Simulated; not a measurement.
## Co interstitial in bulk 2H MoS2

Computed with PBE-D3(BJ), PAW (plane waves to 420 eV). The supercell holds 54 host sites (3×3×1 repeats of a cell of 6 atoms), with a 3×3×2 Γ-centred k-point sampling for the final energies. Site at the start: void with 6S nearest. Charged cells carry a point-charge image correction with potential alignment at far atoms. Dielectric constants: PBE linear response of the host. Host gap at this level: 0.77 eV. Finite-size and sampling errors can reach tenths of an eV here. The semilocal functional narrows the gap, so deep levels can fall outside it. Spin–orbit coupling is left out, and no Hubbard U is applied to the open shells. Each state is the lowest found from its start. Charges 0 and −1 have a result from one starting moment each (1 and 0 μB), so their 0.00 eV in the last column compares no other spin state; a magnetic state at −1 isn't ruled out.

The name describes the start; the neighbours show where the atoms ended.

Charges with a result: +2, +1, 0, −1. Others weren't obtained, and one of them could lie lower, also by skipping a charge.

```tsv
charge	moment (μB)	point group	largest move off a lattice site (Å)	neighbours of the last Co atom of the defect at the end (Å)	image correction with alignment (eV)	above the lowest spin state (eV)
+2†	fractional	–	0.07	S 2.35, S 2.35, S 2.35, S 2.35, S 2.35, S 2.35	0.79	0.00
+2†	fractional	–	0.07	S 2.35, S 2.35, S 2.35, S 2.35, S 2.35, S 2.35	0.79	0.00
+1	2.0	D3d	0.07	S 2.33, S 2.33, S 2.33, S 2.33, S 2.34, S 2.34	0.35	0.00
+1†	not spin-polarised	–	0.06	S 2.30, S 2.30, S 2.30, S 2.30, S 2.30, S 2.30	0.35	0.49
0†	fractional	–	0.05	S 2.31, S 2.31, S 2.31, S 2.31, S 2.31, S 2.31	0.00	0.00
−1	not spin-polarised	C3v	0.14	S 2.08, S 2.08, S 2.08, S 2.71, S 2.72, S 2.72	-0.22	0.00
```

† Not settled in this cell, so no level is given: charge +2: fractional moment, a level filled in part, carriers not clearly localised, level within 0.1 eV of a band edge or past it; charge 0: fractional moment, a level filled in part. The state at +1 without spin polarisation is unsettled too, so its 0.49 eV is the gain from spin polarisation in this cell, not a singlet–triplet gap.

Point groups are those of the whole cell at tolerances of 0.03 and 0.1 Å ("near" where only the looser one holds); none is given for unsettled states.

Starting moments that weren't kept: charge +2 began with 1 μB and ended with 2.4; charge +2 began with 3 μB and ended with 2.4.

Flagged in the runs: a doubtful potential alignment, a host whose relaxation on this sampling wasn't shown to rest, a strain field that reaches the edge of the cell.
